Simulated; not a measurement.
For layered BN in a hypothetical stacking, with N atop N and B over ring centres (P6₃/mmc, No. 194; start mp-7991; ordinary h-BN has the same space group but B atop N), LDA (plane waves, PAW) gives:

- lattice constant a: 2.488 Å
- lattice parameter c: 7.087 Å

### Question
What does PBE-D3(BJ) (plane waves, PAW) give for the same quantities?

### Answer

- lattice constant a: 2.506 Å (increases by 0.7 %)
- lattice parameter c: 7.098 Å (increases by 0.2 %)

Changes are worked out from the printed values.

Unless a cell is named, each level is at its own relaxed cell (LDA 9.50, PBE-D3(BJ) 9.65 Å³/atom).

Caveats: the relaxation could not lower the start's symmetry, so the cell can be a saddle point above a distorted one (LDA, PBE-D3(BJ)). The program's density-functional and Hartree–Fock values are scalar-relativistic unless marked +SOC, with PAW data made under PBE.

A start named mp-… is a Materials Project structure, which can be a computed phase never made.
